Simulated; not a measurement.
# What uniaxial strain ε_zz = −1.97 % does to AlP

Take AlP in the zinc blende structure (space group F-43m, No. 216; a = 5.508 Å) as the base. Axes: x, y, z lie along the cube axes.

The change: the cell is compressed by 1.97 % along z with no lateral relaxation; the atoms relax in the strained cell.

All numbers come from PBE (PAW, no spin-orbit coupling). Settings: 10×10×10 k-points, 0.05 eV Fermi–Dirac smearing.

The volume per atom shrinks by 0.41 Å³ (20.88 Å³ → 20.47 Å³) and the space group becomes I-4m2 (No. 119) (base: F-43m (No. 216)). The energy increases by 3.2 meV/atom and the pressure (mean of the normal stresses, compression positive) goes from zero to 17.0 kbar. The band gap shrinks by 0.167 eV to 1.47 eV and the gap character amounts to indirect, Γ → M. The electron mass goes from 0.81 mₑ along k, 0.25 mₑ across (at X) to 0.76 mₑ along k, 0.26 mₑ across (at X) and the hole mass comes out as 0.20 mₑ along z, 0.54 mₑ across (at Γ). The valence-band top at Γ (three highest levels, from the VBM) changes from 0.00, 0.00, 0.00 eV to 0.00, -0.09, -0.09 eV and the stress (xx, yy, zz, yz, xz, xy; compression positive) is (1.29, 1.29, 2.50, 0.00, 0.00, 0.00) GPa.

Effective masses come from finite differences of ±0.01 Å⁻¹. Along k means along the line from Γ to the band edge. Stability against distortions was not tested. k-point labels follow each cell's own Brillouin zone.
